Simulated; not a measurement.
Starting geometry of a relaxation of a model of amorphous Si33N44H4 on bcc W (110), as a machine-learned potential (CHGNet) left it. It is a model cell: composition and starting density were chosen by hand.

```
W48H4N44Si33
1.0
    9.55287     0.00000     0.00000
    0.00000     9.00653     0.00000
    0.00000     0.00000    19.75296
W Si N H
48 33 44 4
Direct
  0.17158   0.00638   0.00657
  0.98655   0.25753   0.01516
  0.14123   0.53330   0.01622
  0.98550   0.77830   0.00915
  0.48592   0.02495   0.01685
  0.30430   0.27384   0.00988
  0.47525   0.52270   0.00015
  0.32366   0.76454   0.02420
  0.79856   0.01653   0.01126
  0.63616   0.27802   0.02508
  0.82257   0.51597   0.01778
  0.64779   0.75588   0.00678
  0.98523   0.00674   0.12277
  0.15056   0.25719   0.12682
  0.98329   0.51171   0.12922
  0.14648   0.76129   0.13125
  0.31532   0.00786   0.13120
  0.47683   0.25984   0.13210
  0.31866   0.51049   0.12706
  0.48937   0.75974   0.13113
  0.65246   0.00851   0.13045
  0.81829   0.25814   0.12959
  0.64605   0.51288   0.12516
  0.81725   0.76135   0.12492
  0.14813   0.99381   0.24479
  0.98790   0.24617   0.24099
  0.15182   0.50174   0.24072
  0.97886   0.75127   0.24795
  0.48367   0.99655   0.24509
  0.31463   0.24992   0.24143
  0.48350   0.50194   0.24317
  0.31802   0.74761   0.24785
  0.82111   0.99983   0.24325
  0.65287   0.24906   0.24445
  0.81320   0.50050   0.24053
  0.65260   0.74950   0.24639
  0.98490   0.97567   0.36263
  0.16004   0.22991   0.35522
  0.97834   0.49726   0.34973
  0.14958   0.72669   0.36503
  0.31068   0.97286   0.36085
  0.46649   0.23892   0.35674
  0.30697   0.48802   0.35601
  0.49471   0.73421   0.36458
  0.65054   0.00142   0.35332
  0.84486   0.23863   0.35692
  0.65287   0.48406   0.35497
  0.80599   0.74804   0.37178
  0.41001   0.76630   0.59719
  0.99993   0.09322   0.64083
  0.04891   0.90772   0.49932
  0.40283   0.05203   0.61526
  0.54082   0.04862   0.77068
  0.71095   0.68281   0.63008
  0.05104   0.29144   0.75403
  0.15681   0.59095   0.53726
  0.12834   0.81489   0.64540
  0.47734   0.50424   0.45213
  0.81716   0.48439   0.45436
  0.11569   0.76411   0.86577
  0.15939   0.41714   0.88810
  0.65203   0.22329   0.44282
  0.88486   0.63902   0.87628
  0.63715   0.91692   0.51421
  0.60425   0.50768   0.85639
  0.78207   0.50288   0.74103
  0.43712   0.70536   0.82846
  0.21090   0.56416   0.75016
  0.93075   0.41687   0.62667
  0.23299   0.33145   0.63361
  0.48833   0.95480   0.88847
  0.94596   0.76819   0.73204
  0.67447   0.21050   0.68517
  0.86740   0.69633   0.52703
  0.49332   0.50984   0.70057
  0.79697   0.32200   0.92852
  0.48118   0.23218   0.91725
  0.02628   0.10045   0.88887
  0.85828   0.16789   0.53474
  0.07577   0.37076   0.45286
  0.31624   0.29000   0.48302
  0.35178   0.91930   0.94677
  0.06632   0.75548   0.56154
  0.62263   0.84707   0.43223
  0.52461   0.64407   0.90613
  0.15479   0.41374   0.79961
  0.12297   0.21032   0.68001
  0.99390   0.92462   0.68094
  0.90806   0.82209   0.45878
  0.29381   0.88807   0.64056
  0.31956   0.45810   0.68967
  0.00695   0.14042   0.80332
  0.92854   0.41010   0.71549
  0.91284   0.32294   0.49199
  0.25842   0.69917   0.81636
  0.29424   0.46412   0.94362
  0.74213   0.80838   0.56714
  0.32943   0.21525   0.57996
  0.48302   0.92304   0.56010
  0.84263   0.21657   0.62483
  0.13279   0.23851   0.92398
  0.77727   0.52635   0.82792
  0.07990   0.92073   0.91549
  0.82970   0.55393   0.59145
  0.69919   0.09960   0.51255
  0.51561   0.86892   0.80558
  0.00501   0.05750   0.55242
  0.32205   0.14456   0.42566
  0.95874   0.77072   0.81861
  0.63442   0.93770   0.94311
  0.53000   0.65637   0.64248
  0.51161   0.10524   0.68341
  0.86611   0.13947   0.92652
  0.05797   0.58902   0.90742
  0.45399   0.12285   0.84307
  0.78565   0.68978   0.71097
  0.12215   0.56739   0.45171
  0.64170   0.41470   0.47653
  0.49861   0.55263   0.78602
  0.09867   0.67304   0.70201
  0.62426   0.33734   0.89324
  0.16229   0.90315   0.43263
  0.64523   0.39979   0.69756
  0.71099   0.11111   0.75743
  0.10439   0.44428   0.59262
  0.77938   0.14233   0.79439
  0.31931   0.65608   0.55715
  0.98754   0.04808   0.77460
  0.81004   0.68241   0.94048
```

The numbers are results of PBE, scalar-relativistic without spin-orbit coupling (plane waves to 420 eV, PAW), not measurements. Sampling: a 2×2×1 Γ-centred mesh; Fermi-Dirac width 0.1 eV; no spin polarisation. The cell may change along c alone.

Cut-offs for bonds: W-W 3.04 Å, W-Si 2.74 Å, W-N 2.56 Å, W-H 2.12 Å, Si-Si 2.60 Å, Si-N 2.20 Å, Si-H 1.70 Å, N-N 1.70 Å, N-H 1.22 Å, H-H 0.90 Å. Two cations that share two anions don't count as bonded, nor two that share one unless they lie closer than W-W 2.95 Å, W-Si 2.66 Å, Si-Si 2.38 Å.

Task: What does the relaxation do?

Result: The energy falls by 43 meV/atom in 31 steps, and the largest force component goes from 1.57 to 0.020 eV/Å. The calculation finished and met its thresholds. The volume changes by -1.9 %, to 1667.5 Å³ (the energy change holds a step of up to some meV/atom where a fresh plane-wave basis is taken at the new cell). Stress components of up to 4.5 GPa stay. Mean coordination at one set of cut-offs (metal atoms count anions alone where O, N, F or Cl are present; crystal and film together): W 0.67 to 0.69, Si 4.18 to 4.03, N 3.36 to 3.39, H 1.00 to 1.50.

Task: How do the atoms move (Å, apart from the cell's own change and a common shift)?

Result: 
```
atom     dx     dy     dz
----  -----  -----  -----
N96    0.58  -0.65  -0.57
H127   0.20  -0.06   0.77
N94    0.03   0.21   0.72
N83    0.72   0.20  -0.05
N100  -0.07  -0.64   0.27
Si56   0.61   0.16  -0.15
Si63   0.30  -0.56   0.10
Si69   0.39   0.32  -0.40
N114   0.31  -0.56  -0.03
N104   0.42   0.47  -0.08
N109   0.30  -0.51   0.13
N102   0.29  -0.49  -0.07
Si60   0.27  -0.35   0.32
H129  -0.15   0.33   0.38
N125   0.45   0.19  -0.12
N90    0.28   0.07   0.41
Si74  -0.34   0.13  -0.32
Si61   0.28  -0.36  -0.14
Si49   0.26   0.09   0.36
N93    0.21  -0.07  -0.37
W46   -0.40   0.12  -0.10
H128   0.33  -0.14  -0.17
Si72   0.31  -0.21   0.12
Si58  -0.31   0.02   0.24
H126  -0.02  -0.27   0.24
N95    0.22  -0.27   0.11
Si57   0.33  -0.05   0.07
N119   0.34  -0.03   0.00
N111   0.32   0.01   0.11
Si54   0.30   0.15   0.06
N88    0.26  -0.17   0.10
Si66   0.24  -0.16  -0.16
N120   0.28  -0.12   0.01
W38   -0.25   0.16  -0.03
W37   -0.22   0.20   0.03
N117   0.26   0.04  -0.13
N116   0.26  -0.10   0.09
W47   -0.24   0.15  -0.02
Si79  -0.04  -0.05   0.28
Si75   0.27  -0.09  -0.01
Si77  -0.17   0.06  -0.22
N91    0.26  -0.08   0.02
W44   -0.22   0.17  -0.02
W8    -0.22  -0.01  -0.16
Si65   0.27  -0.06   0.02
N86    0.09  -0.22  -0.13
Si68   0.22  -0.14   0.05
N123   0.22  -0.12  -0.09
Si73   0.17  -0.18   0.10
W40   -0.16   0.15  -0.15
N118  -0.17   0.19   0.05
W5    -0.23   0.12  -0.04
N85    0.25  -0.04   0.04
Si55   0.10  -0.12  -0.20
W43   -0.16   0.19   0.00
W12   -0.24   0.08   0.02
W9    -0.21   0.08  -0.11
N108  -0.21   0.13  -0.06
Si62  -0.13   0.16   0.14
N82   -0.22   0.06  -0.09
W20   -0.21   0.05  -0.11
W11   -0.10   0.13  -0.19
N103  -0.20  -0.12   0.02
N110  -0.21   0.10   0.01
N87    0.13  -0.09  -0.18
W34   -0.19   0.12  -0.08
Si67   0.21  -0.10   0.04
N122  -0.11   0.15  -0.14
Si81  -0.13  -0.10   0.16
N89    0.02   0.23   0.01
W26   -0.20   0.11  -0.03
N101  -0.03  -0.23   0.02
N124  -0.04  -0.07   0.21
W32   -0.20   0.08  -0.08
W36   -0.21   0.08  -0.02
N105  -0.09   0.18   0.10
W15   -0.20   0.06  -0.07
Si78  -0.08  -0.16  -0.12
N92    0.10  -0.12  -0.15
W27   -0.20   0.07  -0.03
W13   -0.20   0.09   0.01
Si80  -0.03   0.08   0.19
W7    -0.20   0.07  -0.01
Si59  -0.13  -0.17   0.04
Si71  -0.20   0.06  -0.04
W1    -0.15   0.13  -0.07
W22   -0.19   0.06  -0.05
Si50   0.04  -0.20   0.03
W19   -0.20   0.04   0.00
W31   -0.18   0.08  -0.04
W4    -0.19   0.09  -0.01
W21   -0.19   0.05  -0.05
W29   -0.17   0.11  -0.04
W16   -0.16   0.08  -0.10
W41   -0.13   0.15  -0.04
W24   -0.19   0.06   0.01
W45   -0.17   0.11  -0.02
W33   -0.19   0.05   0.01
W10   -0.10   0.13  -0.10
W35   -0.15   0.12   0.02
W25   -0.17   0.10   0.01
W14   -0.19   0.04  -0.01
W42   -0.13   0.13   0.04
Si64  -0.08   0.16   0.03
N115  -0.15   0.00  -0.10
W17   -0.17   0.06  -0.04
W18   -0.15   0.08  -0.07
Si76  -0.01  -0.05  -0.17
W30   -0.16   0.08   0.01
Si70   0.17   0.01  -0.03
W28   -0.15   0.06  -0.05
W39   -0.13   0.01   0.11
W23   -0.15   0.06   0.01
W3    -0.15   0.04  -0.04
N97   -0.07   0.14  -0.03
N113  -0.05  -0.02  -0.15
W2    -0.13   0.05  -0.06
Si51   0.13  -0.03   0.06
N98    0.13  -0.02  -0.05
W6    -0.09   0.10   0.05
W48   -0.12   0.01   0.05
N84   -0.04   0.12  -0.01
N121  -0.01  -0.12   0.02
N112   0.12  -0.01   0.00
Si52   0.04   0.00   0.08
N99   -0.09  -0.01  -0.01
N106  -0.05   0.00   0.07
Si53  -0.04  -0.05   0.00
N107   0.04  -0.04   0.00
```
